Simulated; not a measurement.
The reference is PbF2 in the fluorite structure (space group Fm-3m, No. 225; a = 5.8987 Å). Axes: x, y, z lie along the cube axes.

Structures relaxed with PBEsol, scalar-relativistic without spin-orbit coupling.

Base:

Simulated powder pattern, Co Kα, λ = 1.79026 Å (kinematic, ideal powder, no thermal factors, no anomalous dispersion; the 14 strongest lines at most, above 2 %, up to 2θ = 90°):

```
2θ (°)  I/Imax (%)    hkl
------  ----------  -----
30.48          100  (111)
35.34           33  (200)
50.84           54  (220)
60.44           48  (311)
63.43          9.6  (222)
74.75          8.9  (400)
82.82           21  (331)
85.48           15  (420)
```

After one change:

Simulated powder pattern, Co Kα, λ = 1.79026 Å (kinematic, ideal powder, no thermal factors, no anomalous dispersion; the 14 strongest lines at most, above 2 %, up to 2θ = 90°):

```csv
2θ (°),I/Imax (%)
30.53,100
35.34,22
35.52,11
50.84,18
50.97,36
60.47,32
60.71,16
63.55,9.6
74.75,5.9
82.85,7.0
83.06,14
85.48,4.9
85.58,4.9
85.90,4.8
```

Question: Name the change that was made.
A) uniaxial strain ε_zz = −0.50 %
B) uniaxial strain ε_zz = −2.50 %
C) uniaxial strain ε_zz = −2.00 %
D) uniaxial strain ε_zz = +1.00 %

Answer: A, uniaxial strain ε_zz = −0.50 %. Its volume per atom is 17.02 Å³ against 17.10 Å³, and its space group is I4/mmm (No. 139).

Stability against distortions was not tested.
